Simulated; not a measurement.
# The dispersion tail between sheets: SnS2 on HfS2

Two rigid sheets, SnS2 (1T) above HfS2 (1T) (upper sheet straight over the lower one, metal over metal), each with the shape of the free sheet, strained in plane to one cell (HfS2 by +0.6 %, SnS2 by -0.6 %, with a dipole correction), in a cell of 11.48 Å² and 31 Å height. The binding is the energy over the separate sheets in the same cell, negative where they attract. The registry is imposed and needn't be the lowest. These are PBE with D3(BJ) dispersion (plane waves to 420 eV, PAW) values and carry that method's errors. All rows share a 12×12×1 k mesh and Fermi-Dirac smearing of 0.05 eV (energies taken to zero smearing), without spin polarisation or spin-orbit coupling. D is the distance between the sheets' middle planes. A pairwise dispersion term between thin sheets far apart falls as D⁻⁴, and each sheet also meets the other's periodic image at 31 Å - D, so the binding should be a line through zero in x = 10⁴·[D⁻⁴ + (31 - D)⁻⁴]. The D3 term is pairwise, without screening or many-body terms, which change the tail of real sheets.

| x (Å⁻⁴) | binding (meV/Å²) | D (Å) |
|---|---|---|
| 3.127 | ? | 7.54 |
| 2.429 | -5.82 | 8.04 |
| 1.919 | -4.23 | 8.54 |
| 1.540 | -3.16 | 9.04 |
| 1.036 | -1.90 | 10.04 |
| 0.736 | -1.25 | 11.04 |

Q: Fit binding against x with a straight line, and predict the withheld value at x = 3.127.

A: With u = x - 1.5, the rows have u = 0.9290, 0.4190, 0.0400, -0.4640, -0.7640. Means: u 0.032000, binding -3.272. About the means, the sum of products is -4.9454 and the sum of squares of u is 1.8341; the slope is their ratio. Least squares gives binding = -3.186 - 2.6964·u. Residuals (row less fit): -0.129, 0.086, 0.134, 0.035, -0.124; standard error 0.140 (degrees of freedom: 3). The line's value at x = 0 is 0.86 meV/Å², where the pure form has zero; the sheets' thickness and shorter-ranged terms bend the rows away from it. At the withheld row, u = 1.6270, so binding = -3.186 - 2.6964 × 1.6270 = -7.573 meV/Å². The calculation gives -8.16 meV/Å², 0.587 meV/Å² below the prediction (8.5 % of the range of binding in the table). The row lies outside the fitted rows, so this is an extrapolation.

Closer gaps and one wider gap were run too and aren't shown. The withheld row is the closest shown. Only series that bind by over 0.15 meV/Å² in every row, and whose fitted rows scatter about the line by under 4 % of the table's range (standard error), are tabulated.

Each row is one calculation, so residuals can be the form's limits or numerical noise.
